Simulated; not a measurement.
Model: C(100) 2x1 dimer surface, 2 rows of 3 dimers, 6 layers, bottom layer H-capped and fixed, every top atom capped by H; cell 10.1 x 7.5 Å; about 4 Å thick over the host's atoms, 24 atoms held. Calculation: PBE-D3(BJ) (plane waves to 420 eV, PAW). Sampling: 1x2x1 k points. The slab states were run without spin polarisation. A thicker slab, a larger cell or a denser mesh can move such energies by a tenth of an eV or more. All energies are electronic energies at 0 K, without vibrations. Each state was relaxed from one prepared geometry.

End state of this step: the surface fragment of AlH3 exchanges a second ligand with a neighbouring C-H group. Atoms near the product:

```
atom    x (Å)  y (Å)  z (Å)
------  -----  -----  -----
H(62)   8.185  8.165  7.362
H(63)   5.648  8.165  7.361
C(64)   6.020  3.144  6.367
C(65)   7.813  3.144  6.367
H(78)   6.907  5.125  9.133
C(80)   6.091  5.662  6.352
C(81)   7.742  5.662  6.352
H(94)   8.183  5.664  7.361
H(95)   5.649  5.664  7.360
Al(a0)  6.917  2.935  8.069
H(a2)   6.917  2.282  9.529
H(a3)   6.915  4.668  9.741
```

What energy does it take to move H2 into the gas, one a cell, with the surface relaxed behind it, and what are its closest contacts before it leaves?

0.09 eV. Its closest contacts to the rest of the cell: H(78)...H(95) 2.24 Å, H(78)...H(94) 2.25 Å, H(a3)...H(a2) 2.40 Å.

Here AlH3 is the monomer.
